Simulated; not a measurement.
Base system: Zr in the hcp (Mg type) structure (space group P6_3/mmc, No. 194; a = 3.230 Å, c = 5.179 Å; relaxed with 0.1 eV smearing). Axes: x lies along a and z along c of the hexagonal cell.

(Cell as relaxed with PBE.)

Levels (PAW): PBE (420 eV, without spin-orbit coupling); r2SCAN (500 eV, no spin-orbit coupling).

Each level relaxes its own structure.

```
base                      PBE    r2SCAN
-------------------  --------  --------
volume per atom      23.40 Å³  23.51 Å³
lattice parameter a   3.230 Å   3.244 Å
band gap                 zero      zero
```

Now apply this change: the symmetric strain tensor [0.0071 -0.0015 0.0107; -0.0015 -0.0099 -0.0019; 0.0107 -0.0019 0.0016], atoms relaxed at fixed cell.

```csv
quantity,PBE,r2SCAN
"stress (xx, yy, zz, yz, xz, xy; compression positive)","(-0.4, 0.8, -0.1, 0.1, -0.5, 0.1) GPa",___
energy relative to the base (free energy F),+1.6 meV/atom,___
shortest interatomic distance,3.157 Å,___
largest internal atomic displacement,0.016 Å,___
```

### Question
What does r2SCAN give?

### Answer

- stress (xx, yy, zz, yz, xz, xy; compression positive), r2SCAN: (-0.4, 0.9, -0.1, 0.1, -0.6, 0.1) GPa
- energy relative to the base (free energy F), r2SCAN: +1.9 meV/atom
- shortest interatomic distance, r2SCAN: 3.152 Å
- largest internal atomic displacement, r2SCAN: 0.017 Å

PBE's energy relative to the base lies 0.4 meV/atom below r2SCAN's; PBE's shortest interatomic distance lies 0.005 Å above r2SCAN's (0.2 %). Neither level is exact; r2SCAN is the comparison here, not a measurement.

No phonon test of stability was made. The final runs are not spin-polarised.
